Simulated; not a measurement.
A relaxation of cell and atoms of TiAl (P1, 2 atoms in the cell) with the program.

Method of the run: PBE (plane waves, PAW).

```yaml
crystal:
  lattice:
    - [2.83000, 0.00000, 0.00000]
    - [0.00000, 2.83000, 0.00000]
    - [0.00000, 0.00000, 4.07000]
  atoms:
    - { symbol: Ti, position: [0.00372, 0.98463, 0.01185] }
    - { symbol: Al, position: [0.49628, 0.51537, 0.48815] }
```

Reference input (self-consistent single point, DFT, PBE, plane waves, default PAW files): kpoints.mp_grid.grid = 8 8 6; hamiltonian.xc = pbe; hamiltonian.pseudopotentials = {kind: paw} (the program's default PAW files); scf.occupations.method = fermi_dirac; scf.occupations.width = 0.136 eV. This run's input differs from it in these lines:

```diff
@@ -16,2 +16,4 @@
   occupations: { method: fermi_dirac, width: 0.136 eV }
+relax:
+  cell: {}
 output:
```

Output (repeated stretches shortened):

```
   [... SCF lines of the steps left out ...]
relax step   1: F+E_penalty+E_count = -3037.98921223 eV  Δ(F+E_penalty+E_count) = +0.000e0 eV  max|allowed force component| = 5.695e-1 eV/Å  Δτ_max = 0.0000 Å  P = +0.357 GPa  Ω = 32.596 Å³  (6 SCF iters, dr2 threshold 1.00e-7 eV, accepted)
relax step   2: F+E_penalty+E_count = -3038.00999552 eV  Δ(F+E_penalty+E_count) = -2.078e-2 eV  max|allowed force component| = 3.285e-1 eV/Å  Δτ_max = 0.1035 Å  P = +2.232 GPa  Ω = 31.965 Å³  energy of the carried Pulay correction = +1.723e-4 eV  (6 [...]
   [... lines left out ...]
relax step   4: F+E_penalty+E_count = -3038.03422395 eV  Δ(F+E_penalty+E_count) = -2.194e-3 eV  max|allowed force component| = 4.320e-5 eV/Å  Δτ_max = 0.0023 Å  P = -0.017 GPa  Ω = 32.522 Å³  energy of the carried Pulay correction = +2.002e-5 eV  (6 [...]
relax step   5: F+E_penalty+E_count = -3038.03420158 eV  Δ(F+E_penalty+E_count) = +2.237e-5 eV  max|allowed force component| = 4.588e-5 eV/Å  Δτ_max = 0.0000 Å  P = -0.017 GPa  Ω = 32.522 Å³  stress off target by 3.65e-2 GPa  SCF on the basis [...]
basis re-selected at this cell: Δ(F+E_penalty+E_count) = +2.237e-5 eV, ΔP = -0.000 GPa vs the last step
Stability not checked: this state was not tested for a lower state beside it, because too few of the mixer's solves of this state at the end of the SCF gave a …
Free energy (F): -3038.034202 eV
Internal energy: -3037.924057 eV  (E = F + TS)
E sigma→0 (E₀):  -3037.979129 eV
Entropy (-TS):   -0.110144 eV (-55.072 meV/atom)
Fermi energy:    10.950810 eV
--- Forces (eV/Å), atoms counted from 1 ---
  atom   1  Ti     0.00001380     0.00004588     0.00003537
   [... lines left out ...]
  cell:  # Å, volume = 32.5222 Å³
   [... lines left out ...]
    - [2.833842359223747, 5.1438298151458124e-5, 4.9692593511262744e-5]
    - [5.1438298151458124e-5, 2.833256593511255, -0.000228049732102571]
    - [7.146602671054394e-5, -0.00032797258291783184, 4.050592118154077]
  atoms:
    - { symbol: Ti, position: [-5.50135732847949e-7, -1.827786119682065e-6, -7.404733127526059e-7] }
    - { symbol: Al, position: [0.5000005501357331, 0.5000018277861197, 0.5000007404733127] }
```

The run converged.  The full log also holds: “iter 4 did not close the SCF: its close was put off for the readings that it lacked (scf_convergence_deferred on its scf_iter line)”. The full log also holds: “iter 5 did not close the SCF: its close was put off for the readings that it lacked (scf_convergence_deferred on its scf_iter line)”.

Summary of the result:
- Free energy E − TS (on the zero of these files) = -3038.0342 eV
- Fermi level (on the code's own zero) = 10.95 eV
- Pressure = -0.02 GPa
- Final cell = a = 2.8338 Å, b = 2.8333 Å, c = 4.0506 Å, α = 90.01°, β = γ = 90.00°
- Final volume per atom = 16.26 Å³
- Relaxation steps = 5

The starting cell has typed, rounded lattice constants, without a prior relaxation at this level. Its atoms were displaced at random from the sites of space group no. 123. Spin polarisation is off. The program's pressure includes its estimate of the finite-basis (Pulay) stress.

Cost on one core of a shared machine: roughly 50 s.

Keys are those of the program.
